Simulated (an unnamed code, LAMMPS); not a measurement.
Σ53 (001) twist, annealed from start 1, in Si (diamond structure). Cell 28.16 × 28.16 × 29.65 Å, Si1076, 1076 atoms. Prepared with modified Tersoff potential of Kumagai et al. (Si.tersoff.mod) in LAMMPS: 40 ps at 1250 K, cooling over 40 ps and minimisation with the cell free along the normal, at the potential's lattice parameter; then scaled to the PBE one. 

Basis: localised support functions (accuracy medium) on a full density matrix. k-points: zone centre alone; occupations: Fermi-Dirac, 0.020 eV; spin polarisation not allowed. No spin-orbit coupling.

Geometry partly relaxed: the largest remaining force component is 0.190 eV/Å.

What is the computed energy, gap and bonding (PBE, support functions at accuracy medium on the grid of 420 eV (unnamed code))?


* **energy over the perfect crystal(s), per atom**: 0.138 eV/atom
* **boundary energy (mean of two; the reference samples k-space alike but not identically)**: 1.50 J/m²
* **electronic character of the cell**: no gap resolved at this smearing
* **coordination (neighbours within 2.818 Å)**: 0.1 % 2-fold, 3.2 % 3-fold, 94.1 % 4-fold, 2.6 % 5-fold
* **Si-Si bonds, mean ± spread**: 2.386 ± 0.056 Å
* **bond angles, mean ± spread**: 109.0° ± 9.5°
* **pressure**: -0.79 GPa
